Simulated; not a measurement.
System: interstitial H in orthorhombic SrSnO3 (charge state +1). The step: H moves alone to another site; the atom moves 1.32 Å along (0.06, -0.16, 0.03) of the unit cell; the moving atom starts with neighbours O at 0.99, O at 1.94 Å and ends with O at 1.00, O at 1.97 Å. DFT values are from the program (plane-wave PAW, 420 eV unless said) in a cell of 80 host sites, spin-restricted, static, with no finite-size correction. The charge state is imposed; whether it is stable for some Fermi level was not computed. Sites that were not tried may lie lower. The start lies 0.045 eV above the lowest site run (PBE). For the PBE band: the saddle point's order was not checked.

```csv
Level,Forward barrier (eV),Cost of the band or of the saddle's single point
"CHGNet universal potential (has no charge state), its own band",0.37,-
"PBE, one k-point at (0.250, 0.250, 0.250), band relaxed",0.36,around 70 core-minutes (rough)
"PBE, a 2×2×2 k-point mesh shifted by half a step, same geometries",0.36,roughly 6 core-minutes
"r2SCAN at 500 eV, one k-point at (0.250, 0.250, 0.250), same geometries",0.41,roughly 2.9 core-minutes
```

The program is a first-principles code.
